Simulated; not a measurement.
Consider a 48-atom cell of (Hf,La)(O,F)O started in the polar orthorhombic (Pca2_1) structure, site fractions Hf 0.250, La 0.750, O 0.250, F 0.750, short-range order 0.00 among the nearest mixed sites of the first mixed sublattice (0 is random, a negative value favours unlike neighbours), space group P1 at the end, its cell sheared by up to 3° against the end member's. Its start:

```yaml
crystal:
  lattice:
    - [5.63442, 5.65429, 5.55824]
    - [-5.76646, 5.81852, -5.58516]
    - [-5.84991, 5.79321, 5.64501]
  atoms:
    - { symbol: La, position: [0.13225, 0.52414, 0.60661] }
    - { symbol: La, position: [0.13204, 0.02886, 0.10082] }
    - { symbol: Hf, position: [0.68590, 0.56600, 0.09337] }
    - { symbol: La, position: [0.65093, 0.03280, 0.57972] }
    - { symbol: Hf, position: [0.83629, 0.47967, 0.34904] }
    - { symbol: La, position: [0.87628, 0.04383, 0.84231] }
    - { symbol: La, position: [0.36485, 0.49357, 0.85764] }
    - { symbol: La, position: [0.38289, 0.01138, 0.34328] }
    - { symbol: La, position: [0.37662, 0.29169, 0.59919] }
    - { symbol: La, position: [0.40239, 0.79380, 0.09951] }
    - { symbol: La, position: [0.88302, 0.26103, 0.09440] }
    - { symbol: Hf, position: [0.91180, 0.80208, 0.61191] }
    - { symbol: La, position: [0.62845, 0.77356, 0.34230] }
    - { symbol: Hf, position: [0.61626, 0.23799, 0.83207] }
    - { symbol: La, position: [0.13016, 0.75487, 0.84235] }
    - { symbol: La, position: [0.11136, 0.24949, 0.35567] }
    - { symbol: O, position: [0.12335, 0.28648, 0.59186] }
    - { symbol: F, position: [0.19389, 0.82600, 0.03804] }
    - { symbol: F, position: [0.64416, 0.32047, 0.13653] }
    - { symbol: F, position: [0.68756, 0.76289, 0.58500] }
    - { symbol: F, position: [0.77858, 0.54144, 0.69486] }
    - { symbol: O, position: [0.88546, 0.02317, 0.08880] }
    - { symbol: F, position: [0.26015, 0.53176, 0.13393] }
    - { symbol: F, position: [0.38850, 0.03394, 0.60136] }
    - { symbol: F, position: [0.12504, 0.01799, 0.83705] }
    - { symbol: F, position: [0.03949, 0.55312, 0.38711] }
    - { symbol: O, position: [0.62368, 0.00776, 0.35924] }
    - { symbol: F, position: [0.52763, 0.49976, 0.00474] }
    - { symbol: F, position: [0.88445, 0.72162, 0.31557] }
    - { symbol: O, position: [0.82919, 0.28033, 0.84784] }
    - { symbol: F, position: [0.40725, 0.77108, 0.81266] }
    - { symbol: F, position: [0.35155, 0.24480, 0.36494] }
    - { symbol: O, position: [0.62637, 0.49144, 0.33845] }
    - { symbol: O, position: [0.61911, 0.03074, 0.83555] }
    - { symbol: O, position: [0.12135, 0.51284, 0.85413] }
    - { symbol: O, position: [0.08419, 0.97776, 0.37035] }
    - { symbol: O, position: [0.40743, 0.27209, 0.84018] }
    - { symbol: O, position: [0.37295, 0.76375, 0.34543] }
    - { symbol: O, position: [0.87780, 0.29256, 0.34109] }
    - { symbol: O, position: [0.86487, 0.73892, 0.85080] }
    - { symbol: O, position: [0.66577, 0.30332, 0.58891] }
    - { symbol: O, position: [0.63587, 0.74801, 0.09667] }
    - { symbol: O, position: [0.13358, 0.26138, 0.10147] }
    - { symbol: O, position: [0.11681, 0.77715, 0.59940] }
    - { symbol: O, position: [0.39079, 0.53081, 0.59815] }
    - { symbol: O, position: [0.43521, 0.06637, 0.07628] }
    - { symbol: O, position: [0.89609, 0.56213, 0.10619] }
    - { symbol: O, position: [0.88041, 0.99936, 0.61120] }
```

Method: PBE (plane waves to 420 eV, PAW). Spin–orbit coupling is left out; PBE gaps are too small against experiment. Its k-point mesh 3×3×3, Fermi–Dirac width 0.01 eV.

### Question
Predict the alloy's volume, bond lengths and gap.

### Answer
| Item | Result |
|---|---|
| volume per atom | 15.54 Å³ |
| La–O bonds (within 1.22 times the sum of covalent radii) | 2.489 Å on average, from 2.291 to 2.976 (63) |
| F–La bonds (within 1.22 times the sum of covalent radii) | 2.623 Å on average, from 2.344 to 3.195 (32) |
| Hf–O bonds (within 1.22 times the sum of covalent radii) | 2.082 Å on average, from 2.012 to 2.189 (17) |
| F–Hf bonds (within 1.22 times the sum of covalent radii) | 2.219 Å on average, from 2.065 to 2.698 (7) |
| check of the structure type | not passed: over a tenth of the atoms count other neighbours than the ideal type within 1.2 times their shortest bond (scaled by covalent radii), so no mixing enthalpy is given |
| PBE gap over the mesh and listed points off it | 4.33 eV |
